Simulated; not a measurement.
Consider BAs in the zinc blende structure (space group F-43m, No. 216; a = 4.8093 Å). Axes: x, y, z lie along the cube axes.

The values are results of PBE (PAW; 420 eV plane waves; no SOC), not measurements.

Now apply this change: uniaxial strain ε_zz = −1.50 %, all other strain components held at zero; the atoms relax in the strained cell.

Q: Predict the stress tensor and what it implies for the stiffness.

A: Stress of the strained cell less that of the base (GPa, compression positive):
```
   1.03    0.00    0.00
   0.00    1.03    0.00
   0.00    0.00    4.08
```

Then −Δσ_ii/ε with ε = -0.0150 gives secant stiffness values (nonlinear terms included at this strain): C33 ≈ 272 GPa, C13 ≈ 69 GPa and C23 ≈ 69 GPa.

Whether these cells are dynamically stable was not tested.
